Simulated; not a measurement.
A structure of CsGeI3/CsCaBr3 cubic perovskite (001) superlattice Ca3Cs8Br10Ge5I14 on CsGeI3, with like interfaces (CsGeI3 and CsCaBr3 held in this type, which need not be the stable form; untilted and non-polar, as the cell's symmetry holds it, where a distortion can lie lower) off equilibrium:

```yaml
crystal:
  lattice:
    - [5.98811, 0.00000, 0.00000]
    - [0.00000, 5.98811, 0.00000]
    - [0.00000, 0.00000, 46.59631]
  atoms:
    - { symbol: Cs, position: [0.00000, 0.00000, 0.06426] }
    - { symbol: I, position: [0.50000, 0.50000, 0.06426] }
    - { symbol: Ge, position: [0.50000, 0.50000, 0.12851] }
    - { symbol: I, position: [0.50000, 0.00000, 0.12851] }
    - { symbol: I, position: [0.00000, 0.50000, 0.12851] }
    - { symbol: Cs, position: [0.00000, 0.00000, 0.19277] }
    - { symbol: I, position: [0.50000, 0.50000, 0.19277] }
    - { symbol: Ge, position: [0.50000, 0.50000, 0.25702] }
    - { symbol: I, position: [0.50000, 0.00000, 0.25702] }
    - { symbol: I, position: [0.00000, 0.50000, 0.25702] }
    - { symbol: Cs, position: [0.00000, 0.00000, 0.32128] }
    - { symbol: I, position: [0.50000, 0.50000, 0.32128] }
    - { symbol: Ge, position: [0.50000, 0.50000, 0.38553] }
    - { symbol: I, position: [0.50000, 0.00000, 0.38553] }
    - { symbol: I, position: [0.00000, 0.50000, 0.38553] }
    - { symbol: Cs, position: [0.00000, 0.00000, 0.44979] }
    - { symbol: I, position: [0.50000, 0.50000, 0.44979] }
    - { symbol: Ge, position: [0.50000, 0.50000, 0.51404] }
    - { symbol: I, position: [0.50000, 0.00000, 0.51404] }
    - { symbol: I, position: [0.00000, 0.50000, 0.51404] }
    - { symbol: Cs, position: [0.00000, 0.00000, 0.57629] }
    - { symbol: Br, position: [0.50000, 0.50000, 0.57629] }
    - { symbol: Ca, position: [0.50000, 0.50000, 0.63653] }
    - { symbol: Br, position: [0.50000, 0.00000, 0.63653] }
    - { symbol: Br, position: [0.00000, 0.50000, 0.63653] }
    - { symbol: Cs, position: [0.00000, 0.00000, 0.69678] }
    - { symbol: Br, position: [0.50000, 0.50000, 0.69678] }
    - { symbol: Ca, position: [0.50000, 0.50000, 0.75702] }
    - { symbol: Br, position: [0.50000, 0.00000, 0.75702] }
    - { symbol: Br, position: [0.00000, 0.50000, 0.75702] }
    - { symbol: Cs, position: [0.00000, 0.00000, 0.81726] }
    - { symbol: Br, position: [0.50000, 0.50000, 0.81726] }
    - { symbol: Ca, position: [0.50000, 0.50000, 0.87751] }
    - { symbol: Br, position: [0.50000, 0.00000, 0.87751] }
    - { symbol: Br, position: [0.00000, 0.50000, 0.87751] }
    - { symbol: Cs, position: [0.00000, 0.00000, 0.93775] }
    - { symbol: Br, position: [0.50000, 0.50000, 0.93775] }
    - { symbol: Ge, position: [0.50000, 0.50000, 0.00000] }
    - { symbol: I, position: [0.50000, 0.00000, 0.00000] }
    - { symbol: I, position: [0.00000, 0.50000, 0.00000] }
```

Calculation: PBE (plane waves to 420 eV, PAW). No spin–orbit coupling. Its k-point mesh 4×4×1, Fermi–Dirac width 0.01 eV.

Task: What forces act on the atoms (eV/Å, in the order given), and what is the pressure?

Result: 
```
atom     Fx     Fy      Fz
----  -----  -----  ------
Cs1   0.000  0.000  -0.002
I2    0.000  0.000  -0.031
Ge3   0.000  0.000   0.014
I4    0.000  0.000   0.000
I5    0.000  0.000   0.000
Cs6   0.000  0.000   0.000
I7    0.000  0.000  -0.004
Ge8   0.000  0.000   0.000
I9    0.000  0.000   0.000
I10   0.000  0.000   0.000
Cs11  0.000  0.000   0.000
I12   0.000  0.000   0.004
Ge13  0.000  0.000  -0.014
I14   0.000  0.000   0.000
I15   0.000  0.000   0.000
Cs16  0.000  0.000   0.002
I17   0.000  0.000   0.031
Ge18  0.000  0.000   0.116
I19   0.000  0.000   0.018
I20   0.000  0.000   0.018
Cs21  0.000  0.000   0.107
Br22  0.000  0.000  -0.419
Ca23  0.000  0.000   0.011
Br24  0.000  0.000  -0.001
Br25  0.000  0.000  -0.001
Cs26  0.000  0.000   0.000
Br27  0.000  0.000   0.000
Ca28  0.000  0.000   0.000
Br29  0.000  0.000   0.000
Br30  0.000  0.000   0.000
Cs31  0.000  0.000   0.000
Br32  0.000  0.000   0.000
Ca33  0.000  0.000  -0.011
Br34  0.000  0.000   0.001
Br35  0.000  0.000   0.001
Cs36  0.000  0.000  -0.107
Br37  0.000  0.000   0.419
Ge38  0.000  0.000  -0.116
I39   0.000  0.000  -0.018
I40   0.000  0.000  -0.018
```

Pressure: -0.18 GPa.
